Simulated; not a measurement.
Start of a relaxation of hcp Mg (0 0 1) on zinc-blende ZnS (0 0 1) (film strained to the substrate, started from cuts of the bulks and a machine-learned relaxation; slabs S18Zn15 and Mg20, which can lie off the formulas), prepared with a machine-learned potential:

```
CELL_PARAMETERS angstrom
      5.44358     0.00000     0.07637
      2.72179     8.16537     0.03428
      0.59342     1.12155    25.66483
ATOMIC_POSITIONS crystal
  S  0.70515 0.14841 0.14656
  S  0.03737 0.48249 0.14623
  S  0.37089 0.81541 0.14653
  S  0.22580 0.16092 0.03919
  S  0.55462 0.49665 0.04087
  S  0.88506 0.83351 0.03876
  S  0.67115 0.11846 0.35966
  S  0.00358 0.45239 0.35967
  S  0.33713 0.78535 0.35974
  S  0.18786 0.13307 0.25288
  S  0.52112 0.46636 0.25283
  S  0.85428 0.79953 0.25283
  S  0.63892 0.09433 0.57363
  S  0.96787 0.42363 0.57285
  S  0.30168 0.75882 0.57202
  S  0.15428 0.10565 0.46606
  S  0.48512 0.43910 0.46610
  S  0.81923 0.77272 0.46636
  Zn 0.02919 0.97307 0.20038
  Zn 0.36290 0.30640 0.20029
  Zn 0.69574 0.63991 0.20032
  Zn 0.54148 0.99092 0.09498
  Zn 0.88231 0.32029 0.09431
  Zn 0.21131 0.65609 0.09461
  Zn 0.99651 0.94457 0.41225
  Zn 0.33039 0.27830 0.41212
  Zn 0.66212 0.61161 0.41243
  Zn 0.51314 0.95832 0.30629
  Zn 0.84652 0.29180 0.30631
  Zn 0.17912 0.62496 0.30634
  Zn 0.47881 0.93188 0.51798
  Zn 0.81449 0.26710 0.51742
  Zn 0.14387 0.59681 0.51839
  Mg 0.75406 0.29331 0.64994
  Mg 0.14536 0.49512 0.65848
  Mg 0.54726 0.68783 0.65760
  Mg 0.95566 0.89797 0.63745
  Mg 0.35338 0.09841 0.66099
  Mg 0.05338 0.28919 0.75614
  Mg 0.45923 0.48520 0.75723
  Mg 0.85640 0.69226 0.75468
  Mg 0.25561 0.88574 0.75570
  Mg 0.66381 0.08754 0.75530
  Mg 0.66637 0.27095 0.85576
  Mg 0.06148 0.47952 0.85577
  Mg 0.47164 0.67445 0.85740
  Mg 0.86317 0.87438 0.85529
  Mg 0.26990 0.07512 0.85513
  Mg 0.97581 0.25772 0.95306
  Mg 0.37666 0.45237 0.95360
  Mg 0.75816 0.65348 0.97657
  Mg 0.15692 0.86242 0.95176
  Mg 0.56417 0.05449 0.96168
```

Calculation: PBE (plane waves to 420 eV, PAW). Scalar-relativistic, without spin–orbit coupling; the runs are not spin-polarised. Its k-point mesh 5×3×1, Fermi–Dirac width 0.05 eV.

Held fixed: cell quantities a, b, gamma; free forces relaxed under 0.04 eV/Å.

Question: What does it relax into, and how much energy is released?

Answer: The energy falls by 0.647 eV, and the end has space group P1.

```
CELL_PARAMETERS angstrom
      5.44138     0.00004     0.17272
      2.72067     8.16539     0.08323
      1.05365     1.12379    25.22227
ATOMIC_POSITIONS crystal
  S  0.71912 0.16306 0.14384
  S  0.04990 0.49999 0.14476
  S  0.38158 0.83385 0.14349
  S  0.25713 0.19258 0.03440
  S  0.58096 0.51382 0.03732
  S  0.90377 0.83738 0.03173
  S  0.65868 0.13648 0.36018
  S  0.99100 0.46942 0.36029
  S  0.32459 0.80265 0.36032
  S  0.18840 0.15083 0.25222
  S  0.52061 0.48441 0.25206
  S  0.85378 0.81758 0.25220
  S  0.61873 0.09572 0.58013
  S  0.90834 0.45345 0.57825
  S  0.26361 0.77412 0.57532
  S  0.12923 0.12281 0.46891
  S  0.46256 0.45233 0.46865
  S  0.79462 0.78915 0.46758
  Zn 0.03633 0.99129 0.19840
  Zn 0.37043 0.32426 0.19789
  Zn 0.70026 0.65924 0.19797
  Zn 0.56570 0.00562 0.08943
  Zn 0.89936 0.33958 0.09110
  Zn 0.22851 0.67383 0.08990
  Zn 0.97762 0.96318 0.41441
  Zn 0.31002 0.29518 0.41410
  Zn 0.64255 0.62801 0.41448
  Zn 0.50674 0.97656 0.30638
  Zn 0.83971 0.31048 0.30601
  Zn 0.17222 0.64333 0.30622
  Zn 0.44977 0.94793 0.52247
  Zn 0.78097 0.28010 0.52302
  Zn 0.11300 0.61471 0.52129
  Mg 0.74601 0.27052 0.65533
  Mg 0.15681 0.46640 0.65726
  Mg 0.56866 0.65151 0.64576
  Mg 0.92842 0.88498 0.64716
  Mg 0.32849 0.07793 0.66117
  Mg 0.05225 0.26628 0.75865
  Mg 0.45922 0.46164 0.75406
  Mg 0.84950 0.66574 0.75029
  Mg 0.25646 0.85247 0.75370
  Mg 0.66034 0.05879 0.75718
  Mg 0.67551 0.24578 0.85925
  Mg 0.08206 0.45064 0.86193
  Mg 0.49404 0.63849 0.85635
  Mg 0.88511 0.84271 0.85412
  Mg 0.28441 0.04477 0.85498
  Mg 0.99134 0.22273 0.95496
  Mg 0.39379 0.40632 0.96707
  Mg 0.80026 0.63814 0.96487
  Mg 0.20860 0.83101 0.95095
  Mg 0.59635 0.02649 0.95696
```
